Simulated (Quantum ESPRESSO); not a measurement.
Cost against accuracy: nbnd for Be (P-1, 2 atoms in the cell)

```yaml
crystal:
  lattice:
    - [2.26478, 0.00000, 0.00000]
    - [-1.13239, 1.96136, 0.00000]
    - [0.00000, 0.00000, 3.57410]
  atoms:
    - { symbol: Be, position: [0.30712, 0.64675, 0.74787] }
    - { symbol: Be, position: [0.69288, 0.35325, 0.25213] }
```

Level of theory: LDA (PZ), PSlibrary ultrasoft (LDA) pseudopotentials (plane waves; Quantum ESPRESSO).

Base settings: ecutwfc = 40 Ry; ecutrho = 240 Ry; occupations = smearing; smearing = methfessel-paxton; degauss = 0.019992 Ry; potentials = {Be: Be.pz-n-rrkjus_psl.1.0.0.UPF}; K_POINTS = automatic 17 17 9 0 0 0; conv_thr = 1e-10 Ry; mixing_beta = 0.7.

Misses are taken against the tightest run, 34, which need not be fully converged itself. The energy is the free energy per atom.

The count of work is k-points × plane waves × bands × iterations; it is no time, and leaves out set-up, grids and terms that scale otherwise. Core times come from one kind of shared machine and are given to one figure; runs under 30 s give none.

The starting cell comes from a database of computed structures (which also holds hypothetical and non-ambient phases and stackings), without a prior relaxation at this level. Its atoms were displaced at random from the sites of space group no. 194. In the base run, with a pressure of about -5 GPa the cell is away from its equilibrium volume at this level.

```
nbnd  energy less reference (meV/atom)  count of work / reference  core time / reference (rough)
----  --------------------------------  -------------------------  -----------------------------
2                                 9.94                       0.38                            0.4
3                                 0.00                       0.19                              –
4                                 0.00                       0.19                              –
6                                 0.00                       0.28                            0.3
10                                0.00                       0.41                            0.4
18                                0.00                       0.64                            0.6
34                                0.00                        1.0                              1
```

Coarsest setting among those run that, with all tighter ones, holds the energy within 5 meV/atom of the reference: 3, off by 0.00 meV/atom; it needs 0.19 of the reference's count of work.
